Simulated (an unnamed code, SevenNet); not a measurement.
For HgO (P3₂21, No. 154, 6 atoms in the cell; start mp-1077107; a measured phase of this formula has another space group), the machine-learned potential SevenNet-l3i5 (trained on PBE and PBE+U data) gives:

- lattice constant a: 3.738 Å
- c axis length: 8.941 Å

### Question
What does PBE-D3(BJ) in the unnamed code (PAW) give for the same quantities?

### Answer

- lattice constant a: 3.662 Å (shrinks by 2.0 %)
- lattice parameter c: 8.842 Å (shrinks by 1.1 %)

Changes are worked out from the printed values.

Unless a cell is named, each level is at its own relaxed cell (SevenNet-l3i5 18.03, PBE-D3(BJ) 17.12 Å³/atom).

Levels without +SOC leave out spin–orbit coupling, which shifts energies and cells of such heavy elements.

Caveats: the relaxation could not lower the start's symmetry, so the cell can be a saddle point above a distorted one (SevenNet-l3i5, PBE-D3(BJ)). The unnamed code's density-functional and Hartree–Fock values are scalar-relativistic unless marked +SOC, with PAW data made under PBE.

A start named mp-… is a Materials Project structure, which need not be a measured phase.

The unnamed code is a first-principles code.
